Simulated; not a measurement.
Pulling apart rutile SnO2 on a (100) plane

A periodic column of 18 atoms of rutile SnO2 on a (100) plane, 14.5 Å high with a cross-section of 15.63 Å², is opened rigidly by δ between two planes (O and O) that lie 0.55 Å apart in the crystal; no atom relaxes. E is the energy per area over the closed crystal. It reaches 2.67 J/m² at δ = 3.5 Å and 2.695 J/m² at 7 Å, which is taken as W, the work of separation into unrelaxed faces. Rose's binding relation, made for metals, has E = W·[1 - (1 + t)·exp(-t)] with t = δ/λ, so each row gives a t, and t should be a line through zero in δ. At large t a small error in W moves t much: 1 % in W is about 0.05 at t = 3. Method: PBE (plane waves to 420 eV, PAW). All rows share a 9×6×2 k mesh and Fermi-Dirac smearing of 0.05 eV (energies taken to zero smearing), without spin polarisation or spin-orbit coupling.

```
δ (Å)     t  E (J/m²)
-----  ----  --------
0.30   0.63     0.356
0.45   0.95     0.665
0.60   1.28     0.984
0.80   1.71     1.375
1.00   2.14     1.700
1.70      ?         ?
```

Fit t of the 5 rows that show it with a straight line. With u = δ - 0.63, the rows have u = -0.33000, -0.18000, -0.03000, 0.17000, 0.37000. Means: u 0, t 1.342. About the means, the sum of products is 0.66520 and the sum of squares of u is 0.30800; the slope is their ratio. Least squares gives t = 1.342 + 2.160·u. Residuals (row less fit): 0.001, -0.003, 0.003, 0.001, -0.001; standard error 0.003 (degrees of freedom: 3). The slope gives λ = 0.46 Å, and the line's value at δ = 0 is -0.02, where the relation has zero. The relation's largest opening stress is W/(e·λ) = 2.695/(2.718 × 0.46) × 10 = 22 GPa; the steepest step between computed openings has 21 GPa.

Q: Estimate the missing t (δ = 1.70); what did the run itself give?

A: u = 1.07000, so t = 1.342 + 2.160 × 1.07000 = 3.653. The calculation gives 3.59, 0.063 below the prediction (2.1 % of the range of t in the table). The row lies outside the fitted rows, so this is an extrapolation.

 Openings of 0.15, 1.3, 2.2 and 2.8 Å were run too and aren't shown. Only series are tabulated where E rises all the way to W of 0.6 J/m² or more and the shown t lie near a line through zero, so the table doesn't show how often the relation holds.

In energy, the predicted t means E = 2.695 × [1 - (1 + 3.65)·exp(-3.65)] = 2.37 J/m², against 2.35 J/m² from the run.

Each row is one calculation, so residuals can be the form's limits or numerical noise.
